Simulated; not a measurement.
Base system: CoP₃ (space group Im-3, No. 204; non-magnetic).

```xyz
16
Lattice="-3.8199 3.8199 3.8199 3.8199 -3.8199 3.8199 3.8199 3.8199 -3.8199" Properties=species:S:1:pos:R:3 pbc="T T T"
Co     1.9100     1.9100    -1.9100
Co     1.9100     1.9100     1.9100
Co     1.9100    -1.9100     1.9100
Co    -1.9100     1.9100     1.9100
P      1.1670     2.6957     3.8199
P      2.6529     1.1242     0.0000
P      4.9869     1.1242     0.0000
P     -1.1670     2.6957     3.8199
P      3.8199     1.1670     2.6957
P      0.0000     2.6529     1.1242
P      0.0000     4.9869     1.1242
P      3.8199    -1.1670     2.6957
P      2.6957     3.8199     1.1670
P      1.1242     0.0000     2.6529
P      1.1242     0.0000     4.9869
P      2.6957     3.8199    -1.1670
```

Cartesian axes are those of the cell as printed.

Computed with PBEsol (PAW, no spin-orbit coupling).

Strains are applied to the cell and any free atomic positions relax; under biaxial strain the out-of-plane vector relaxes too.

One change was made to it. Results:

The energy hardly moves; the shortest interatomic distance stays essentially unchanged (2.193 Å against 2.195 Å in the base); the band gap stays zero; the pressure (mean of the normal stresses, compression positive) stays 0.0 GPa.

Which change produced these results?
A) biaxial strain −3.44 %, plane normal [001], relaxed out of plane
B) isotropic strain +1.93 %
C) tensor shear ε_xz = −0.19 %

C, tensor shear ε_xz = −0.19 %. For comparison, the energy relative to the base in the other runs: isotropic strain +1.93 % gives +23 meV/atom; biaxial strain −3.44 %, plane normal [001], relaxed out of plane gives +43 meV/atom.

A case with no gap was solved on a k-mesh chosen for an insulator, which is coarse for it. Whether these cells are dynamically stable was not tested. Starting moments died away, wholly or in part, for the base; another magnetic solution may exist. All final runs are without spin polarisation. A zero or small gap of CoP3 can be the functional's error rather than a property of the material.
